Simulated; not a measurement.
Cost and result by functional for the adsorption energy of OH on the 1x1 (10-10) surface of wurtzite ZnO (cut with top plane O + Zn), one in a 2x1 cell, started at the site 'top Zn', in the program (plane waves, PAW). Single points on the PBE structure, on one kind of machine; costs are rough ratios of the slab run's core time (references not counted) to the cheapest single point. r2SCAN's cost holds its higher cutoff (500 against 420 eV). Differences are taken against r2SCAN for comparison alone: no measured value is at hand, so the table doesn't rank accuracy. The points keep PBE's geometry, so the relaxation of a polaron and the settling of charge on one site are left out.

Set-up: 34 atoms, 9.4 Å thick at the start under the adsorbate (thin: gaps and levels are the slab's own); mesh 3x4x1; 0.01 eV smearing; dipole correction on; 16 atoms held, the rest relaxed; no symmetry held; spin-polarised, ending with about 0.7 μB a cell, a value that depends on the mesh; orders that need a larger cell were not tried, no spin-orbit, no U, no dispersion correction. The slab shows no gap on its mesh. At the end it is bonded to 2 Zn. In PBE it is, or lies within 0.03 eV of, the lowest of the starts that converged. These notes are the PBE run's. r2SCAN: The program's check for a lower electronic state was not made. Adsorption energies are against H2O(g) − ½ H2(g). A negative adsorption energy means that the adsorbate is more stable on the surface than in its reference.

| functional | relative cost | adsorption energy (eV) | less r2SCAN (eV) |
|---|---|---|---|
| RPBE | 1 | 1.45 | 0.10 |
| r2SCAN | 4 | 1.35 | 0.00 |
| PBE (the relaxed run's value) | – | 1.38 | 0.03 |

The values span 0.10 eV, while the single points' costs differ by a factor of roughly 4. Differences are of unrounded values.

The program is a quantum-chemistry and plane-wave code.
